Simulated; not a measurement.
Starting structure for H on the 1x1 (110) surface of zinc-blende GaAs (cut with top plane As + Ga), one in a 1x1 cell, started at the site 'top Ga'.

Host crystal: zinc-blende GaAs, with a band gap (PBE, scalar-relativistic without spin-orbit coupling).

```yaml
crystal:
  lattice:
    - [4.06279, 0.00000, 0.00000]
    - [0.00000, 5.74565, 0.00000]
    - [0.00000, 0.00000, 27.50000]
  atoms:
    - { symbol: As, position: [0.00000, 0.76212, 0.34384] }
    - { symbol: Ga, position: [0.50000, 0.55290, 0.36878] }
    - { symbol: As, position: [0.50000, 0.22684, 0.42632] }
    - { symbol: Ga, position: [0.00000, 0.97491, 0.42348] }
    - { symbol: As, position: [0.00000, 0.73504, 0.50000] }
    - { symbol: Ga, position: [0.50000, 0.48141, 0.50000] }
    - { symbol: As, position: [0.50000, 0.22684, 0.57368] }
    - { symbol: Ga, position: [0.00000, 0.97492, 0.57653] }
    - { symbol: As, position: [0.00000, 0.76211, 0.65617] }
    - { symbol: Ga, position: [0.50000, 0.55290, 0.63122] }
    - { symbol: H, position: [0.50000, 0.55290, 0.68817] }
```

Calculation: PBE (plane waves to 420 eV, PAW).

Set-up: 11 atoms, 8.6 Å thick at the start under the adsorbate (thin: gaps and levels are the slab's own); mesh 6x4x1; 0.01 eV smearing; dipole correction on; 4 atoms held, the rest relaxed; held to the start's symmetry, so lower structures may exist; spin-polarised, no spin-orbit, no U, no dispersion correction. Held atoms (counted from 1): 1, 2, 3, 4.

### Question
Which atoms move most when this structure relaxes, how far, and what energy is gained?

### Answer
the energy falls by 0.81 eV. The run ends with a moment of 1.0 μB a cell, a value that depends on the mesh. At the end it is bonded to Ga. In PBE this state lies 0.06 eV over the lowest of the starts that converged ('hollow As-As-Ga-Ga'). Moves over a fifth of the largest (Å, atoms counted from 1):

| atom | Δx | Δy | Δz |
|---|---|---|---|
| H11 | 0.00 | -1.40 | 0.25 |
| Ga10 | 0.00 | -0.47 | 0.56 |
| As9 | 0.00 | -0.30 | -0.37 |

Path of the relaxation:

```csv
step,E − E_final (eV)
1,0.813
3,0.499
4,0.406
6,0.223
8,0.048
10,0.006
11,0.001
13,0.000
```
